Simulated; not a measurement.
Reference: TaRu (P4/mmm), PBEsol, rigid bands (plane waves, PAW, scalar-relativistic); axes and stresses refer to this cell.

```
RuTa
1.0
    3.02149     0.00000     0.00000
    0.00000     3.02149     0.00000
    0.00000     0.00000     3.39172
Ta Ru
1 1
Direct
  0.50000   0.50000   0.50000
  0.00000   0.00000   0.00000
```

* **Drude plasma energy**: 7.1 eV
* **density of states at the Fermi level per atom**: 0.97 states/eV
* **root-mean-square Fermi velocity**: 5.5 ×10⁵ m/s

Change: spin-orbit coupling switched on. What happens to Drude plasma energy, density of states at the Fermi level per atom, root-mean-square Fermi velocity?

Drude plasma energy goes to 6.8 eV, a move of 4 % that is no larger than the two runs' mesh errors together; density of states at the Fermi level per atom moves little, to 0.96 states/eV; root-mean-square Fermi velocity goes to 5.4 ×10⁵ m/s, a move of 3 % that is no larger than the two runs' mesh errors together.

Metals at this level; values at 300 K, both spins, means over directions. As a rough test of the mesh, the product of resistivity and mean free path from every second k point differs by up to 3 %. Spin-orbit coupling is left out unless a row names it. 

Formula and space group known from diffraction (Crystallography Open Database), not checked to be the room-temperature form: TaRu (P4/mmm).
